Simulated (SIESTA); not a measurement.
Input and output of a self-consistent single point for Ca (Fm-3m, 1 atom in the cell) (SIESTA).

Computed with GGA PBEsol, numerical atomic orbitals DZP, PseudoDojo PBEsol standard norm-conserving potentials (rewritten from UPF to PSML) (SIESTA 5.4.2).

```
Ca
1.0
    0.00000     2.79837     2.79837
    2.79837     0.00000     2.79837
    2.79837     2.79837     0.00000
Ca
1
Direct
  0.00000   0.00000   0.00000
```

Reference input (self-consistent single point, DFT, GGA PBEsol, numerical atomic orbitals TZP, PseudoDojo PBEsol standard norm-conserving potentials (rewritten from UPF to PSML)): XC.functional = GGA; XC.authors = PBEsol; potentials = PseudoDojo PBEsol standard; PAO.BasisSize = TZP; PAO.EnergyShift = 0.005 Ry; MeshCutoff = 400 Ry; kgrid.MonkhorstPack = 10 10 10; OccupationFunction = MP; OccupationMPOrder = 0; ElectronicTemperature = 1160.45 K; MaxSCFIterations = 150; SCF.Mixer.Method = Pulay. This run's input differs from it in these lines:

```diff
@@ -22,3 +22,3 @@
 XC.authors                   PBEsol
-PAO.BasisSize                TZP
+PAO.BasisSize                DZP
 PAO.EnergyShift              0.005 Ry
```

Output (repeated stretches shortened):

```
        iscf     Eharris(eV)        E_KS(eV)     FreeEng(eV)     dDmax    Ef(eV) dHmax(eV)
   scf:    1    -1047.683422    -1050.454307    -1050.457934  0.705346 -3.328444  1.802024
   scf:    2    -1050.469351    -1050.461880    -1050.465506  0.029861 -3.336202  1.578193
   scf:    3    -1050.505316    -1050.485861    -1050.489508  0.191401 -3.388984  0.016004
   scf:    4    -1050.485617    -1050.485750    -1050.489403  0.013351 -3.394535  0.105743
   scf:    5    -1050.485952    -1050.485860    -1050.489510  0.011355 -3.391629  0.005279
   scf:    6    -1050.485860    -1050.485860    -1050.489511  0.000492 -3.391514  0.001089
mix: Pulay -- inversion failed, > SVD [rank/size] 2 / 5
   scf:    7    -1050.485860    -1050.485860    -1050.489511  0.000123 -3.391482  0.000011
mix: Pulay -- inversion failed, > SVD [rank/size] 2 / 6
   scf:    8    -1050.485860    -1050.485860    -1050.489511  0.000002 -3.391482  0.000007
SCF Convergence by DM+H criterion
max |DM_out - DM_in|         :     0.0000015999
max |H_out - H_in|      (eV) :     0.0000068464
SCF cycle converged after 8 iterations

Using DM_out to compute the final energy and forces

siesta: E_KS(eV) =            -1050.4859

siesta: E_KS - E_eggbox =     -1050.4859

siesta: Atomic forces (eV/Ang):
     1    0.000000   -0.000000    0.000000
   Tot    0.000000   -0.000000    0.000000
   Max    0.000000
   Res    0.000000    sqrt( Sum f_i^2 / 3N )
   Max    0.000000    constrained

Stress tensor Voigt[x,y,z,yz,xz,xy] (kbar):      -33.79      -33.79      -33.79       -0.02       -0.02       -0.02
(Free)E + p*V (eV/cell)    -1049.5653
Target enthalpy (eV/cell)    -1050.4895

siesta: Program's energy decomposition (eV):
siesta: FreeEng =     -1050.489511

siesta: Stress tensor (static) (eV/Ang**3):
siesta:    -0.021088   -0.000010   -0.000010
siesta:    -0.000010   -0.021088   -0.000010
siesta:    -0.000010   -0.000010   -0.021088

siesta: Cell volume =         43.827369 Ang**3

siesta: Pressure (static):
siesta:                Solid            Molecule  Units
siesta:           0.00022967          0.00022967  Ry/Bohr**3
siesta:           0.02108762          0.02108762  eV/Ang**3
siesta:          33.78609522         33.78609522  kBar
```

The run converged in 8 iterations. Against the reference run the pressure goes from 2.40 to 3.38 GPa.

The starting cell has typed, rounded lattice constants, without a prior relaxation at this level. Its lattice was rescaled by up to half a per cent. Neither basis has d orbitals, which calcium's valence and conduction states need, so both pressures are far from the basis-set limit, and their difference doesn't measure how close TZP is to it.
